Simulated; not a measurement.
Bi_Pb in rock-salt PbS (start: the Pb site; 64-site cell, 2×2×2 shifted sampling), S-rich (Δμ(Pb) = -1.11 eV, Δμ(Bi) = -0.92 eV, bounded by Bi2S3 (Pnma); only phases computed here count, gases as isolated molecules at 0 K). Method: PBE, PAW (plane waves to 420 eV). In charge state +1 (not spin-polarised) the formation energy is 0.089 eV with the Fermi level at the valence-band maximum; take the Fermi level 0.30 eV above it, where this charge is the stable one. The crystal has 1.84 × 10^22 Pb sites per cm³. Reference phases: rhombohedral Bi, fcc Pb.

**Question.** Estimate the equilibrium concentration at 900 K in the dilute limit, leaving out vibrational entropy and degeneracy.

**Answer.** E_f = 0.09 + (+1)(0.3) = 0.39 eV; kT = 0.0776 eV; c = N exp(−E_f / kT) = 1.84 × 10^22 × exp(−5.0) ≈ 1 × 10^20 cm^-3. An error of 0.2 eV in E_f moves this by a factor of 13.
